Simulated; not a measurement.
Density of states of TlBr (Pm-3m) below the valence band maximum, r2SCAN+D4 with spin-orbit coupling, rigid bands run with an electronic-structure code; cell volume 63.6 Å³.

```csv
energy from edge (eV),10⁻³ states/eV/cell
0.006,27.4
0.031,63.5
0.056,92.2
0.081,120
0.106,151
0.131,183
0.156,222
0.181,270
0.206,328
0.231,410
0.256,529
0.281,1100
0.319,3280
0.344,3360
0.369,2710
0.394,2160
0.419,1890
0.444,1710
0.469,1590
0.494,1490
0.519,1410
0.544,1350
0.569,1300
0.594,1260
```

Task: What effective density of states at 300 K does this give (∫ g(E) exp(−E/k_BT) dE, both spins, divided by the cell's size)?

Result: 2.2e19 cm⁻³, a density-of-states mass of 0.92 mₑ, valleys and band degeneracy included.

Geometry: cell and atoms relaxed with r2SCAN+D4.
